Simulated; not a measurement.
Starting geometry of a relaxation of a model of amorphous Hf$_{18}$O$_{41}$Ta$_{2}$, as a machine-learned potential (CHGNet) left it. It is a model cell: composition and starting density were chosen by hand, and all elements were melted together.

```
CELL_PARAMETERS angstrom
      9.24838     0.00000     0.00000
      0.00000     9.24838     0.00000
      0.00000     0.00000     9.24838
ATOMIC_POSITIONS crystal
  Hf 0.81617 0.72009 0.33884
  Hf 0.08917 0.03981 0.82097
  Hf 0.48259 0.35056 0.86653
  Hf 0.08010 0.20818 0.12275
  Hf 0.08751 0.45982 0.86158
  Hf 0.44300 0.18146 0.19796
  Hf 0.49588 0.88206 0.33481
  Hf 0.77086 0.38170 0.05421
  Hf 0.37278 0.63733 0.67176
  Hf 0.54141 0.32159 0.51166
  Hf 0.78499 0.05596 0.20741
  Hf 0.48593 0.91702 0.94097
  Hf 0.36813 0.03666 0.61766
  Hf 0.88863 0.73359 0.99141
  Hf 0.79386 0.50289 0.65740
  Hf 0.17372 0.82106 0.17433
  Hf 0.43258 0.55694 0.22481
  Hf 0.97838 0.22244 0.52349
  O  0.22078 0.60038 0.24516
  O  0.96076 0.14239 0.31370
  O  0.75590 0.31465 0.52833
  O  0.05214 0.76368 0.36021
  O  0.58583 0.67558 0.32762
  O  0.34631 0.53617 0.47484
  O  0.56217 0.49585 0.66074
  O  0.88855 0.86203 0.17005
  O  0.80145 0.59508 0.15095
  O  0.49164 0.10781 0.43441
  O  0.39511 0.83346 0.53068
  O  0.95027 0.86921 0.82009
  O  0.70594 0.85812 0.91973
  O  0.10313 0.36828 0.41602
  O  0.29373 0.96626 0.81442
  O  0.71701 0.91841 0.38612
  O  0.57680 0.98778 0.14999
  O  0.10042 0.69624 0.00542
  O  0.14907 0.63037 0.64433
  O  0.87891 0.56737 0.85062
  O  0.39689 0.77751 0.13273
  O  0.70219 0.35026 0.85098
  O  0.47255 0.36673 0.32017
  O  0.87807 0.06968 0.65909
  O  0.46236 0.16204 0.97291
  O  0.53255 0.46749 0.05075
  O  0.15327 0.09787 0.60340
  O  0.30536 0.48011 0.82860
  O  0.99322 0.40604 0.06037
  O  0.90310 0.56171 0.46618
  O  0.42278 0.24453 0.67523
  O  0.12182 0.24045 0.89146
  O  0.86912 0.15811 0.03223
  O  0.56999 0.99452 0.72899
  O  0.67400 0.25081 0.20153
  O  0.98314 0.37760 0.68535
  O  0.30747 0.99967 0.26299
  O  0.46008 0.73778 0.83457
  O  0.75704 0.73495 0.61278
  O  0.27033 0.29779 0.14888
  O  0.11940 0.00140 0.04517
  Ta 0.13058 0.56911 0.44007
  Ta 0.76076 0.90870 0.71745
```

Computed with PBE, scalar-relativistic without spin-orbit coupling (plane waves to 420 eV, PAW). Sampling: the zone centre alone; Fermi-Dirac width 0.02 eV; no spin polarisation. The cell may change its shape at fixed volume.

Neighbours within Hf-Hf 3.34 Å, Hf-O 2.70 Å, Hf-Ta 3.23 Å, O-O 1.58 Å, O-Ta 2.60 Å, Ta-Ta 3.12 Å count as bonded. Two cations that share two anions don't count as bonded, nor two that share one unless they lie closer than Hf-Hf 3.25 Å, Hf-Ta 3.15 Å, Ta-Ta 3.04 Å.

What does the relaxation do?

The energy falls by 17 meV/atom in 27 steps, and the largest force component goes from 0.46 to 0.013 eV/Å. The run converged. Stress components of up to 1.7 GPa stay. Mean coordination at one set of cut-offs (metal atoms count anions alone where O, N, F or Cl are present): Hf 6.33 to 6.39, O 3.05 to 3.07, Ta 5.50 to 5.50.

How do the atoms move (Å, apart from the cell's own change and a common shift)?


```json
[
 {"atom": "O36", "dx": "-0.02", "dy": "0.82", "dz": "-0.18"},
 {"atom": "O42", "dx": "-0.28", "dy": "-0.22", "dz": "-0.65"},
 {"atom": "O24", "dx": "-0.17", "dy": "0.46", "dz": "-0.39"},
 {"atom": "O59", "dx": "-0.06", "dy": "0.34", "dz": "0.46"},
 {"atom": "Hf2", "dx": "0.19", "dy": "-0.15", "dz": "0.46"},
 {"atom": "O30", "dx": "-0.22", "dy": "0.43", "dz": "0.00"},
 {"atom": "Hf4", "dx": "0.04", "dy": "0.42", "dz": "0.23"},
 {"atom": "O19", "dx": "-0.36", "dy": "-0.03", "dz": "-0.31"},
 {"atom": "O22", "dx": "0.36", "dy": "0.20", "dz": "0.21"},
 {"atom": "Hf10", "dx": "0.32", "dy": "-0.29", "dz": "-0.15"},
 {"atom": "Hf17", "dx": "-0.38", "dy": "-0.19", "dz": "-0.10"},
 {"atom": "O53", "dx": "0.00", "dy": "-0.01", "dz": "0.42"},
 {"atom": "O38", "dx": "0.29", "dy": "0.18", "dz": "-0.18"},
 {"atom": "O44", "dx": "0.06", "dy": "-0.30", "dz": "0.15"},
 {"atom": "Hf1", "dx": "-0.32", "dy": "-0.11", "dz": "0.00"},
 {"atom": "O37", "dx": "0.13", "dy": "-0.31", "dz": "0.00"},
 {"atom": "O41", "dx": "-0.19", "dy": "-0.01", "dz": "0.24"},
 {"atom": "O32", "dx": "-0.07", "dy": "0.00", "dz": "-0.28"},
 {"atom": "O31", "dx": "-0.04", "dy": "-0.28", "dz": "-0.02"},
 {"atom": "O25", "dx": "-0.02", "dy": "-0.12", "dz": "-0.24"},
 {"atom": "O51", "dx": "-0.10", "dy": "0.20", "dz": "0.11"},
 {"atom": "O58", "dx": "0.15", "dy": "0.21", "dz": "0.00"},
 {"atom": "O49", "dx": "0.21", "dy": "-0.14", "dz": "0.00"},
 {"atom": "O33", "dx": "0.14", "dy": "-0.01", "dz": "0.20"},
 {"atom": "Hf5", "dx": "0.06", "dy": "-0.07", "dz": "-0.20"},
 {"atom": "O34", "dx": "-0.18", "dy": "-0.12", "dz": "0.05"},
 {"atom": "O40", "dx": "0.03", "dy": "0.22", "dz": "0.00"},
 {"atom": "O21", "dx": "0.21", "dy": "0.04", "dz": "0.00"},
 {"atom": "O45", "dx": "-0.02", "dy": "-0.04", "dz": "0.20"},
 {"atom": "Hf16", "dx": "0.08", "dy": "0.17", "dz": "0.09"},
 {"atom": "O47", "dx": "-0.01", "dy": "0.19", "dz": "-0.09"},
 {"atom": "Hf9", "dx": "0.10", "dy": "-0.12", "dz": "-0.13"},
 {"atom": "O23", "dx": "-0.08", "dy": "-0.13", "dz": "-0.10"},
 {"atom": "Hf12", "dx": "0.11", "dy": "-0.15", "dz": "0.01"},
 {"atom": "O57", "dx": "-0.12", "dy": "-0.13", "dz": "-0.04"},
 {"atom": "Ta60", "dx": "-0.11", "dy": "0.10", "dz": "-0.10"},
 {"atom": "Ta61", "dx": "-0.07", "dy": "-0.06", "dz": "-0.14"},
 {"atom": "O26", "dx": "-0.09", "dy": "-0.08", "dz": "0.11"},
 {"atom": "O56", "dx": "-0.05", "dy": "-0.13", "dz": "-0.06"},
 {"atom": "O28", "dx": "0.02", "dy": "-0.15", "dz": "-0.02"},
 {"atom": "O46", "dx": "0.09", "dy": "-0.11", "dz": "0.02"},
 {"atom": "Hf7", "dx": "-0.03", "dy": "-0.13", "dz": "0.00"},
 {"atom": "Hf18", "dx": "0.08", "dy": "-0.10", "dz": "0.04"},
 {"atom": "Hf8", "dx": "-0.08", "dy": "-0.01", "dz": "0.11"},
 {"atom": "O29", "dx": "0.00", "dy": "0.00", "dz": "0.13"},
 {"atom": "O55", "dx": "0.12", "dy": "0.01", "dz": "-0.01"},
 {"atom": "O54", "dx": "-0.03", "dy": "-0.11", "dz": "0.00"},
 {"atom": "O50", "dx": "0.07", "dy": "-0.01", "dz": "0.09"},
 {"atom": "O48", "dx": "0.04", "dy": "0.09", "dz": "-0.07"},
 {"atom": "Hf11", "dx": "0.04", "dy": "-0.02", "dz": "0.10"},
 {"atom": "Hf13", "dx": "-0.10", "dy": "-0.01", "dz": "0.05"},
 {"atom": "O43", "dx": "0.08", "dy": "-0.06", "dz": "0.01"},
 {"atom": "Hf14", "dx": "0.02", "dy": "0.07", "dz": "-0.06"},
 {"atom": "O27", "dx": "-0.04", "dy": "-0.06", "dz": "-0.07"},
 {"atom": "O52", "dx": "0.06", "dy": "-0.07", "dz": "0.00"},
 {"atom": "O35", "dx": "0.08", "dy": "-0.01", "dz": "-0.01"},
 {"atom": "Hf15", "dx": "0.01", "dy": "-0.05", "dz": "0.07"},
 {"atom": "Hf6", "dx": "0.06", "dy": "0.03", "dz": "0.02"},
 {"atom": "O39", "dx": "-0.02", "dy": "-0.06", "dz": "0.03"},
 {"atom": "Hf3", "dx": "0.04", "dy": "-0.03", "dz": "-0.04"},
 {"atom": "O20", "dx": "-0.03", "dy": "0.00", "dz": "0.03"}
]
```
